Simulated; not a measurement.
Terminations of the (100) face of rutile TiO2 against the chemical potential of O. Δμ(O) runs from -4.52 eV (Ti-rich) to 0 (O-rich), a span set by the bulk's formation energy; reservoirs: ½ O2(g), hcp Ti. Lower oxides of titanium, which become stable before the Ti-rich end is reached, are left out. Values are surface energies in J/m², without vibrational terms. Labels give the top and bottom planes as cut, before relaxation; in the relaxed Ti / Ti slab the outer Ti has sunk below O atoms, which now lie outermost. Other terminations than these are not in the comparison.

All values below come from PBE (plane waves to 420 eV, PAW). The Ti / Ti slab was run without spin polarisation, so a magnetic state of it could lie lower.

Terminations: O / O (stoichiometric); Ti / Ti (excess 1 Ti); O / O (excess 2 O).

Task: Which termination is lowest at each limit, and at what surface energy?

Result: Ti-rich: Ti / Ti (excess 1 Ti), 0.43 J/m²; O-rich: O / O (stoichiometric), 0.62 J/m².
